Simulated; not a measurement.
**Response to strain in GaP**

The reference is GaP in the zinc blende structure (space group F-43m, No. 216).

```
GaP
1.0
    0.00000     2.75299     2.75299
    2.75299     0.00000     2.75299
    2.75299     2.75299     0.00000
Ga P
1 1
Direct
  0.00000   0.00000   0.00000
  0.25000   0.25000   0.25000
```

Cartesian axes are those of the cell as printed.

Strains are applied to the cell and any free atomic positions relax.

The values are results of PBE (plane waves to 420 eV, PAW, no SOC), not measurements.

Notes on the quantities. energy relative to the base: free energy F.

```csv
uniaxial strain ε_zz (%),energy relative to the base (meV/atom)
0,0.0
0.5,0.2
1,0.8
1.5,1.8
2,?
2.5,5.0
3,7.1
```

Q: Fit ΔE = Aε² + Bε³ (ε in %) to the rows shown and predict the withheld row.

A: Least squares on the printed values gives A = 0.824 and B = -0.011 meV/atom (largest residual 0.0 meV/atom); this predicts 3.2 meV/atom, and the run gives 3.2 meV/atom, in agreement.

Whether these cells are dynamically stable was not tested. The real GaP has an indirect gap at ambient pressure; PBE orders its close-lying valleys differently.

The program is a quantum-chemistry and plane-wave code.
